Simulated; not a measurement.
Take GaN in the zinc blende structure (space group F-43m, No. 216; a = 4.4979 Å) as the base.

Structures relaxed with DFT with r2SCAN, PAW potentials and a 500 eV plane-wave cutoff, no spin-orbit coupling.

Base:

Simulated powder pattern, Mo Kα, λ = 0.71073 Å (kinematic, ideal powder, no thermal factors, no anomalous dispersion; the 10 strongest lines at most, above 2 %, up to 2θ = 40°):

```json
[
 {"2θ (°)": "15.73", "I/Imax (%)": "100", "hkl": "(111)"},
 {"2θ (°)": "18.18", "I/Imax (%)": "34", "hkl": "(200)"},
 {"2θ (°)": "25.83", "I/Imax (%)": "48", "hkl": "(220)"},
 {"2θ (°)": "30.38", "I/Imax (%)": "44", "hkl": "(311)"},
 {"2θ (°)": "31.77", "I/Imax (%)": "9.3", "hkl": "(222)"},
 {"2θ (°)": "36.85", "I/Imax (%)": "6.9", "hkl": "(400)"}
]
```

After one change:

Simulated powder pattern, Mo Kα, λ = 0.71073 Å (kinematic, ideal powder, no thermal factors, no anomalous dispersion; the 10 strongest lines at most, above 2 %, up to 2θ = 40°):

```csv
2θ (°),I/Imax (%)
15.65,100
18.09,34
25.69,48
30.23,44
31.61,9.3
36.66,7.0
```

Task: Which change produced these results?
A) isotropic strain +1.50 %
B) isotropic strain +1.00 %
C) isotropic strain +2.50 %
D) isotropic strain +0.50 %

Result: D, isotropic strain +0.50 %. Its volume per atom is 11.55 Å³ against 11.37 Å³, and its space group is F-43m (No. 216).

Whether these cells are dynamically stable was not tested. This is not the structure that GaN has at room temperature and ambient pressure.
